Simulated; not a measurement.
Cell and atoms of amorphous Ge7Sb14Te28: The frame is taken from the quench, at a set temperature of 495 K (mean kinetic temperature of the ramp that ends there 536 K), run with the CHGNet potential and a short-range wall. The volume is set by the preparation, not predicted. It is a model cell: composition and starting density were chosen by hand, and all elements were melted together. Levels lie close to the Fermi energy in this frame, and no moments were tried. The stretch lasted under a few ps.

```xyz
49
Lattice="11.6953 0.0000 0.0000 0.0000 11.6953 0.0000 0.0000 0.0000 11.6953" Properties=species:S:1:pos:R:3 pbc="T T T"
Ge     7.5262     7.9218     1.4374
Ge     7.4699     6.1416     7.2836
Ge    10.1943     7.6068     9.3676
Ge     3.9348     2.1004    10.1922
Ge     4.0866     2.4143     6.4123
Ge    10.6867     3.1355     3.8292
Ge     0.2213    10.6360     3.2872
Sb     6.0093     4.2128     3.6051
Sb     2.6805     5.8978     3.4934
Sb     2.5616    10.6773     1.0147
Sb     5.4335     7.6711    10.5743
Sb     2.3610     3.2749     1.0136
Sb     6.8035     9.7071     5.5748
Sb    10.5714     3.1975     8.3180
Sb     5.6465     0.8153     4.8453
Sb    10.4679     6.2780     2.5146
Sb     1.6586     7.1044     7.7820
Sb     1.6698    11.2103     7.0760
Sb     8.0950    11.3670     1.2061
Sb     0.0134     8.8805     1.1901
Sb     6.5594     2.8884     9.9083
Te     4.3875     4.9307    10.1173
Te     2.7405     2.8730     3.8965
Te    11.2080     0.8899     5.4507
Te     7.9025     2.9922     7.4379
Te     8.2440     2.3856     3.4525
Te     4.8730     4.9372     6.7034
Te     1.9246     9.6155     9.4913
Te     8.8316    11.3179     6.9179
Te     8.6558     5.6949     9.6178
Te     1.7750     8.2649     4.7108
Te     0.2570     0.8635     1.3132
Te     9.4913     6.8151     5.0955
Te     0.6397     5.5866     9.9461
Te     0.4830     4.9062     6.3231
Te     3.1382     6.2489     0.6491
Te     0.9032     1.4693     9.2148
Te     5.6709    10.2273     0.4414
Te     9.0865     9.9673     3.4176
Te     6.2741     8.6836     8.2283
Te     5.8930     7.4642     3.8434
Te     3.6441    11.1023     3.5137
Te     9.9122     9.9429    11.0167
Te     4.9304     0.0856     7.5828
Te     4.9560     1.8015     1.0171
Te    10.9187     3.6551     1.1445
Te     7.3849     5.3370     1.1119
Te    10.6046     8.8939     7.0585
Te     9.0438     1.6418    10.8531
```

Calculation: PBE, scalar-relativistic without spin-orbit coupling, PAW (unnamed code default set, large-core Te) (plane waves to 420 eV). Sampling: one k-point at (1/4, 1/4, 1/4); Fermi-Dirac width 0.05 eV; no spin polarisation. One k-point is coarse where levels lie close to the Fermi energy, as here: forces can move by some tenths of an eV/Å on a denser mesh.

**Question.** What static pressure (without the ions' kinetic part) does the frame have on this sampling and cutoff?

**Answer.** 2.29 GPa

**Question.** Which atoms bear the largest forces, and how large is the r.m.s. force component?

**Answer.** Ge3 (1.91 eV/Å along [0.77, 0.51, 0.39]), Te30 (1.84 eV/Å along [-0.68, -0.66, 0.31]), Te25 (1.66 eV/Å along [-0.40, -0.24, -0.88]), Sb10 (1.34 eV/Å along [-0.33, 0.00, -0.94]), Te42 (1.31 eV/Å along [-0.39, -0.26, 0.88]), Ge6 (1.30 eV/Å along [0.76, 0.45, 0.47]), Sb11 (1.28 eV/Å along [0.01, -0.05, 1.00]), Te37 (1.19 eV/Å along [0.78, -0.60, -0.18]). The r.m.s. component is 0.53 eV/Å.
